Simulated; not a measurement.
We consider antiferromagnetic (type II) rock-salt FeO, described by revPBE (plane waves, PAW).

Numerical settings: plane-wave cutoff 520 eV, 14×14×14 k mesh, Fermi–Dirac smearing 0.01 eV, spin-polarised with opposed moments, scalar-relativistic PAW data made under PBE.

Equation-of-state points:

| V (Å³/atom) | E − E_lowest (meV/atom) | P (GPa) |
|---|---|---|
| 9.552 | 8.47 | 7.05 |
| 9.751 | 2.05 | 3.35 |
| 9.950 | 0.00 | 0.00 |
| 10.149 | 1.92 | -3.04 |
| 10.348 | 7.42 | -5.79 |

Q: Fit the third-order Birch–Murnaghan equation and give B0 and B′.

A: V0 = 9.950 Å³/atom, B0 = 159 GPa, B′ = 4.0 (fit to the energies at full precision).

Shape and atoms are relaxed at each volume.

Measured, for comparison: bulk modulus 179 ± 1 GPa (300 K, copied from a table, unchecked, parameter at 300 K and zero pressure of a thermodynamic fit to measurements, isothermal; as tabulated in BurnMan's mineral tables); equilibrium volume per atom 10.18 Å³/atom (temperature not stated, extrapolated to stoichiometric FeO, cubic cell; as tabulated in Kolorenč and Mitas (2008), arXiv:0712.3610). Computed (rounded) less measured: bulk modulus not scored (unchecked), equilibrium volume per atom -2.3 %.

Note: the gap of the solid is closed in this run; this level leaves the solid without a gap, although one is measured; the bulk modulus comes from volumes at which shape and atoms were relaxed.
